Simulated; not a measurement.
Consider SnSe in the GeS type structure (space group Pnma, No. 62; a = 11.230 Å, b = 4.112 Å, c = 4.237 Å).

Now apply this change: full substitution Se → O; the structure is relaxed again.

Levels (PAW): PBEsol-D3(BJ) (420 eV, scalar-relativistic without spin-orbit coupling); r2SCAN (500 eV, no spin-orbit coupling).

The geometry is relaxed with PBEsol-D3(BJ).

- PBEsol-D3(BJ) lowest conduction level above the VBM at special points: Z 1.91 eV; T 1.98 eV; U 2.01 eV; Y 2.05 eV
- PBEsol-D3(BJ) smallest direct gap: 1.74 eV
- PBEsol-D3(BJ) width of the top valence band: 1.40 eV

With r2SCAN at the same geometry, the lowest conduction level above the VBM at special points goes from Z 1.91 eV; T 1.98 eV; U 2.01 eV; Y 2.05 eV to Z 2.22 eV; T 2.33 eV; U 2.31 eV; Y 2.42 eV; the smallest direct gap grows by 0.41 eV, from 1.74 eV to 2.15 eV; the width of the top valence band increases by 0.03 eV to 1.43 eV.

Single points use the geometry relaxed with PBEsol-D3(BJ). No phonon test of stability was made. As relaxed here, SnO is a hypothetical phase, not in the database extracts checked. SnO changed shape or symmetry markedly on relaxing and may have left the parent's structure type. The program warned that a D3 coordination switch lies within reach, so dispersion energies are less smooth here. A zero or small gap of SnSe can be the functional's error rather than a property of the material.
